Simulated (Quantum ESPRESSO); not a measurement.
Output of a Quantum ESPRESSO run (abridged):

```
     Message from routine setup:
     using ibrav=0 with symmetry is DISCOURAGED, use correct ibrav instead
     G-vector sticks info
     --------------------
     sticks:   dense  smooth     PW     G-vecs:    dense   smooth      PW
     Sum         859     691    199                34037    24371    3863

     bravais-lattice index     =            0
     lattice parameter (alat)  =       7.1092  a.u.
     unit-cell volume          =     510.0269 (a.u.)^3
     number of atoms/cell      =            4
     number of atomic types    =            2
     number of electrons       =        52.00
     number of Kohn-Sham states=           31
     kinetic-energy cutoff     =      50.0000  Ry
     charge density cutoff     =     250.0000  Ry
     scf convergence threshold =      1.0E-10
     mixing beta               =       0.7000
     number of iterations used =            8  plain     mixing
     Exchange-correlation=  SLA  PW   PBX  PBC
                           (   1   4   3   4   0   0   0)

     crystal axes: (cart. coord. in units of alat)
               a(1) = (   1.000000   0.000000   0.000000 )
               a(2) = (  -0.500000   0.866025   0.000000 )
               a(3) = (   0.000000   0.000000   1.639072 )

     reciprocal axes: (cart. coord. in units 2 pi/alat)
               b(1) = (  1.000000  0.577350 -0.000000 )
               b(2) = (  0.000000  1.154701  0.000000 )
               b(3) = (  0.000000 -0.000000  0.610101 )

     ./zn_pbe_v1.uspp.F.UPF
     Pseudo is Ultrasoft, Zval = 20.0
     Using radial grid of  943 points,  6 beta functions with:
     Q(r) pseudized with  8 coefficients,  rinner =    1.100   1.100   1.100
                                                       1.100   1.100

     ./s_pbe_v1.4.uspp.F.UPF
     Pseudo is Ultrasoft + core correction, Zval =  6.0
     Using radial grid of  907 points,  6 beta functions with:
   [... lines left out ...]
         2        Zn     tau(   2) = (   0.5000000   0.2886751   0.8197655  )
         3        S      tau(   3) = (   0.0000000   0.5773503   0.6144226  )
         4        S      tau(   4) = (   0.5000000   0.2886751   1.4339586  )

   Crystallographic axes

     site n.     atom                  positions (cryst. coord.)
         1        Zn     tau(   1) = (  0.3333333  0.6666667  0.0001400  )
         2        Zn     tau(   2) = (  0.6666667  0.3333333  0.5001400  )
         3        S      tau(   3) = (  0.3333333  0.6666667  0.3748600  )
         4        S      tau(   4) = (  0.6666667  0.3333333  0.8748600  )

     number of k points=    10  Fermi-Dirac smearing, width (Ry)=  0.0037
                       cart. coord. in units 2pi/alat
        k(    1) = (   0.0000000   0.0000000   0.0000000), wk =   0.0266667
        k(    2) = (   0.0000000   0.0000000   0.2033671), wk =   0.0533333
        k(    3) = (   0.0000000   0.2309401   0.0000000), wk =   0.1600000
   [... 7 lines left out ...]

     Dense  grid:    34037 G-vectors     FFT dimensions: (  36,  36,  60)

     Smooth grid:    24371 G-vectors     FFT dimensions: (  36,  36,  54)

     Initial potential from superposition of free atoms

     starting charge      51.9996, renormalised to      52.0000
     Self-consistent Calculation

     iteration #  1     ecut=    50.00 Ry     beta= 0.70
     Davidson diagonalization with overlap

---- Real-time Memory Report at c_bands before calling an iterative solver
           153 MiB given to the printing process from OS
            44 MiB allocation reported by mallinfo(arena+hblkhd)
------------------
     ethr =  1.00E-02,  avg # of iterations =  4.6

     Threshold (ethr) on eigenvalues was too large:
     Diagonalizing with lowered threshold

     Davidson diagonalization with overlap

---- Real-time Memory Report at c_bands before calling an iterative solver
           176 MiB given to the printing process from OS
            52 MiB allocation reported by mallinfo(arena+hblkhd)
------------------
     ethr =  4.03E-04,  avg # of iterations =  2.0

     total energy              =    -971.44939595 Ry
     estimated scf accuracy    <       0.20940237 Ry

     iteration #  2     ecut=    50.00 Ry     beta= 0.70
     Davidson diagonalization with overlap

   [... lines left out ...]
------------------
     ethr =  3.31E-04,  avg # of iterations =  2.0

     total energy              =    -971.53476192 Ry
     estimated scf accuracy    <       0.00584024 Ry

   [... 5 blocks of this kind left out ...]

     iteration #  9     ecut=    50.00 Ry     beta= 0.70
     Davidson diagonalization with overlap

---- Real-time Memory Report at c_bands before calling an iterative solver
           185 MiB given to the printing process from OS
            61 MiB allocation reported by mallinfo(arena+hblkhd)
------------------
     ethr =  7.33E-13,  avg # of iterations =  6.6

     total energy              =    -971.53612748 Ry
     estimated scf accuracy    <          3.3E-10 Ry

     iteration # 10     ecut=    50.00 Ry     beta= 0.70
     Davidson diagonalization with overlap

---- Real-time Memory Report at c_bands before calling an iterative solver
           186 MiB given to the printing process from OS
            62 MiB allocation reported by mallinfo(arena+hblkhd)
------------------
     ethr =  6.26E-13,  avg # of iterations =  2.0
     End of self-consistent calculation

          k = 0.0000 0.0000 0.0000 (  3015 PWs)   bands (ev):

  -117.6302-117.6302 -71.7992 -71.7992 -71.7992 -71.7991 -71.7991 -71.7986
    -6.0954  -5.0783   0.8673   0.8802   0.8802   0.9690   0.9690   1.3693
     1.3693   1.4559   1.4559   1.5964   1.8030   6.4320   6.4320   7.3062
     7.3871   7.3871   9.7592  10.5384  13.6355  13.6356  13.9052

     occupation numbers
     1.0000   1.0000   1.0000   1.0000   1.0000   1.0000   1.0000   1.0000
     1.0000   1.0000   1.0000   1.0000   1.0000   1.0000   1.0000   1.0000
     1.0000   1.0000   1.0000   1.0000   1.0000   1.0000   1.0000   1.0000
     1.0000   1.0000   0.0000   0.0000   0.0000   0.0000   0.0000

          k = 0.0000 0.0000 0.2034 (  3008 PWs)   bands (ev):

  -117.6302-117.6302 -71.7991 -71.7991 -71.7991 -71.7991 -71.7991 -71.7988
    -5.8741  -5.3708   0.8539   0.8960   0.8960   0.9402   0.9402   0.9812
     1.3959   1.3959   1.4394   1.4394   3.3376   5.6078   6.6542   6.6542
     7.1300   7.1300  10.8101  10.9482  13.6358  13.8189  13.8189

     occupation numbers
     1.0000   1.0000   1.0000   1.0000   1.0000   1.0000   1.0000   1.0000
     1.0000   1.0000   1.0000   1.0000   1.0000   1.0000   1.0000   1.0000
     1.0000   1.0000   1.0000   1.0000   1.0000   1.0000   1.0000   1.0000
     1.0000   1.0000   0.0000   0.0000   0.0000   0.0000   0.0000

   [... 8 blocks of this kind left out ...]

     the Fermi energy is     8.6326 ev

!    total energy              =    -971.53612748 Ry
     estimated scf accuracy    <          4.3E-11 Ry
     smearing contrib. (-TS)   =      -0.00000000 Ry
     internal energy E=F+TS    =    -971.53612748 Ry

     The total energy is F=E-TS. E is the sum of the following terms:
     one-electron contribution =    -899.57185082 Ry
     hartree contribution      =     464.54714508 Ry
     xc contribution           =    -101.48306446 Ry
     ewald contribution        =    -435.02835727 Ry

     convergence has been achieved in  10 iterations

     Forces acting on atoms (cartesian axes, Ry/au):

     atom    1 type  1   force =     0.00000000   -0.00000000    0.00089980
     atom    2 type  1   force =     0.00000000    0.00000000    0.00089980
     atom    3 type  2   force =     0.00000000   -0.00000000   -0.00089980
     atom    4 type  2   force =     0.00000000   -0.00000000   -0.00089980

     Total force =     0.001800     Total SCF correction =     0.000003

          total   stress  (Ry/bohr**3)                   (kbar)     P=       51.42
   0.00034965   0.00000000   0.00000000           51.43        0.00        0.00
   0.00000000   0.00034965  -0.00000000            0.00       51.43       -0.00
   0.00000000  -0.00000000   0.00034927            0.00       -0.00       51.38

   JOB DONE.
```

**Question.** What input produced this log?

**Answer.** Other spellings and defaults could give the same log, and not every line can be read from it. The input that was run (DFT, PBE, plane waves, GBRV 1.5 ultrasoft (PBE) pseudopotentials):

```fortran
&CONTROL
 calculation = 'scf'
 prefix = 'ZnS'
 outdir = './work'
 pseudo_dir = './'
 verbosity = 'high'
 tprnfor = .true.
 tstress = .true.
/
&SYSTEM
 ibrav = 0
 nat = 4
 ntyp = 2
 ecutwfc = 50
 ecutrho = 250
 occupations = 'smearing'
 smearing = 'fermi-dirac'
 degauss = 0.0036749
/
&ELECTRONS
 conv_thr = 1e-10
/
ATOMIC_SPECIES
Zn    65.3800  zn_pbe_v1.uspp.F.UPF
S     32.0600  s_pbe_v1.4.uspp.F.UPF
ATOMIC_POSITIONS {alat}
Zn    0.00000000    0.57735027    0.00022947
Zn    0.50000000    0.28867514    0.81976549
S     0.00000000    0.57735027    0.61442255
S     0.50000000    0.28867514    1.43395857
K_POINTS {automatic}
5 5 3  0 0 0
CELL_PARAMETERS {angstrom}
   3.76203291     0.00000000     0.00000000
  -1.88101646     3.25801607     0.00000000
   0.00000000     0.00000000     6.16624300
```

The starting cell comes from a database of computed structures (which also holds hypothetical and non-ambient phases and stackings), without a prior relaxation at this level. Its lattice was rescaled by a random factor within 2.5 % of one. With a pressure of about 5 GPa the cell is away from its equilibrium volume at this level.
